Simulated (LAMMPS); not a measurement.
MD of Ni (fcc) with 50 % of Ni sites Al at zero pressure over temperature, 864 atoms; each row names its start.

Level of theory: classical MD, pair style meam, file MoCoNiVFeAlCr_2nn.meam; code LAMMPS.

| T (K), start | state | volume | enthalpy | first peak of g(r), Al-Ni | coordination number of Al by Ni | D(Al) | D(Ni) |
|---|---|---|---|---|---|---|---|
| 300, crystal | crystal; no diffusion seen in 30 ps | 12.7867 ± 0.0004 Å³/atom | -4.1705 ± 0.0001 eV/atom | 2.56 Å, height 7.1 | 6.08 (counted to 3.18 Å) | - | - |
| 930, crystal | crystal; no diffusion seen in 30 ps | 13.259 ± 0.003 Å³/atom | -3.9816 ± 0.0004 eV/atom | 2.55 Å, height 4.4 | 6.01 (counted to 3.26 Å) | - | - |
| 1530, melt | liquid | 14.039 ± 0.005 Å³/atom | -3.829 ± 0.002 eV/atom | 2.48 Å, height 4.2 | 7.07 (counted to 3.46 Å) | (1.37 ± 0.06) × 10^-5 cm²/s | (1.32 ± 0.03) × 10^-5 cm²/s |
| 1860, melt | liquid | 14.515 ± 0.003 Å³/atom | -3.6956 ± 0.0003 eV/atom | 2.49 Å, height 3.8 | 6.86 (counted to 3.46 Å) | (3.5 ± 0.1) × 10^-5 cm²/s | (3.5 ± 0.2) × 10^-5 cm²/s |

Caution (rows 300, crystal; 930, crystal): the random arrangement on this lattice is imposed, and need not be a phase that exists in equilibrium.

Caution (rows 930, crystal; 1530, melt; 1860, melt): a run this short can hold a crystal over, or a liquid under, the potential's own melting point, which these runs don't give.

States go by the mean squared displacement: a species diffuses where it passes 1.5 Å², still rises and gives D over 1e-6 cm²/s; a crystal has left its structure where atoms lie 0.35 Å off their sites on average or a cubic box changes its shape by 3 %, or the axial ratios of another lie 8 % off the starting cell's, which the potential's own relaxation can also do.

Errors of D are the spread over four groups of atoms in one short run; a floor of about 5 %, a picked value, is safer.

Each row starts from its own random arrangement of Al and Ni. Relaxed at 0 K, the crystals of the 300 K and 930 K rows have -4.2488 and -4.2362 eV/atom, so part of their enthalpy difference comes from the arrangement, and their small difference in Al-Ni coordination is no sure effect of temperature.

The ± values are statistical, within one run; the scatter between arrangements and the model's systematic error are not in them.
